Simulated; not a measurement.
Polycrystal shear modulus of SiO2 (Pbcn, No. 60; cell taken from a computed entry) at several levels of theory

No measured value is used here.

| level (code) | value (GPa) | cell (Å³/atom) |
|---|---|---|
| LDA | 234 | 7.52 |
| PBEsol | 221 | 7.71 |
| r²SCAN | 237 | 7.65 |

LDA, PBEsol, r²SCAN: the relaxation could not lower the start's symmetry, so the cell can be a saddle point above a distorted one. Each level is taken at its own relaxed cell. Cutoffs differ between the levels. The program's density-functional and Hartree–Fock values are scalar-relativistic unless marked +SOC, with PAW data made under PBE.

The program is an electronic-structure code.
